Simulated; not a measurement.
Take TaC in the rock salt structure (space group Fm-3m, No. 225; a = 4.462 Å) as the base. Axes: x, y, z lie along the cube axes.

Structures relaxed with Kohn–Sham DFT with the r2SCAN functional, run with PAW and 500 eV plane waves, scalar-relativistic without spin-orbit coupling.

Base:

Simulated powder pattern, Cu Kα1, λ = 1.54056 Å (kinematic, ideal powder, no thermal factors, no anomalous dispersion; the 14 strongest lines at most, above 2 %, up to 2θ = 90°):

```tsv
2θ (°)	I/Imax (%)	hkl
34.79	100	(111)
40.39	63	(200)
58.45	43	(220)
69.85	43	(311)
73.45	15	(222)
87.34	7.3	(400)
```

Now apply this change: biaxial strain +3.41 %, plane normal [001], relaxed out of plane (Cartesian); in-plane vectors clamped, the third vector and the atoms free.

After the change:

Simulated powder pattern, Cu Kα1, λ = 1.54056 Å (kinematic, ideal powder, no thermal factors, no anomalous dispersion; the 14 strongest lines at most, above 2 %, up to 2θ = 90°):

```json
[
 {"2θ (°)": "34.16", "d (Å)": "2.623", "I/Imax (%)": "100", "hkl": "(111)"},
 {"2θ (°)": "39.01", "d (Å)": "2.307", "I/Imax (%)": "44", "hkl": "(200)"},
 {"2θ (°)": "40.91", "d (Å)": "2.204", "I/Imax (%)": "19", "hkl": "(002)"},
 {"2θ (°)": "56.35", "d (Å)": "1.631", "I/Imax (%)": "15", "hkl": "(220)"},
 {"2θ (°)": "57.80", "d (Å)": "1.594", "I/Imax (%)": "28", "hkl": "(202)"},
 {"2θ (°)": "67.56", "d (Å)": "1.385", "I/Imax (%)": "30", "hkl": "(311)"},
 {"2θ (°)": "70.18", "d (Å)": "1.340", "I/Imax (%)": "14", "hkl": "(113)"},
 {"2θ (°)": "71.94", "d (Å)": "1.311", "I/Imax (%)": "15", "hkl": "(222)"},
 {"2θ (°)": "83.78", "d (Å)": "1.154", "I/Imax (%)": "5.1", "hkl": "(400)"},
 {"2θ (°)": "88.67", "d (Å)": "1.102", "I/Imax (%)": "2.3", "hkl": "(004)"}
]
```

The indices refer to the base's conventional cell; one index is shown for lines that coincide. The space group is now I4/mmm (No. 139).

Stability against distortions was not tested. All final runs are without spin polarisation. An odd electron count without spin: TaC.
